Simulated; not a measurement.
In a bare Mg wire along [0001], 13 atoms a period, spin-degenerate bands cross the Fermi level 9 times between Γ and the zone edge.

Calculation: PBE (plane waves to 420 eV, PAW). Mesh 1×1×12. No spin polarisation. Periodic along z alone, with about 11 Å of vacuum beside it. An idealised model, cut from the bulk lattice. Symmetry and one short period hold its shape; lower forms weren't sought.

Task: What are the conductance and the two-terminal resistance of a perfect, endless piece?

Result: Each crossing on the half of the zone with k > 0 has a partner at −k, so it gives one mode in each direction. Counting spin there are 18 modes, each carrying e²/h = 38.74 μS. G = 18 × 38.74 = 697.3 μS and R = 1/G = 1.43 kΩ, whatever the length. Scattering by phonons, roughness and contacts can only raise R.
